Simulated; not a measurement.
**BeTe, response to strain**

Base system: BeTe in the zinc blende structure (space group F-43m, No. 216; a = 5.6043 Å). Axes: x, y, z lie along the cube axes.

Strains are applied to the cell and any free atomic positions relax; under biaxial strain the out-of-plane vector relaxes too.

The values are results of PBEsol (PAW; 420 eV plane waves; without spin-orbit coupling), not measurements.

```csv
"biaxial strain, plane normal [001], relaxed out of plane (%)",band gap (eV)
0,1.84
0.5,1.78
1,?
1.5,1.67
2,1.62
2.5,1.57
3,1.52
```

Question: Fit E_g = E₀ + Dε (ε in %) to the rows shown and predict the withheld row.

Answer: Least squares on the printed values gives E₀ = 1.84 eV, D = -106 meV per % of strain (largest residual 0.01 eV); this predicts 1.73 eV, and the run gives 1.72 eV, in agreement.

Spin-orbit coupling, missing from the scalar runs, can matter with Te. No phonon test of stability was made.
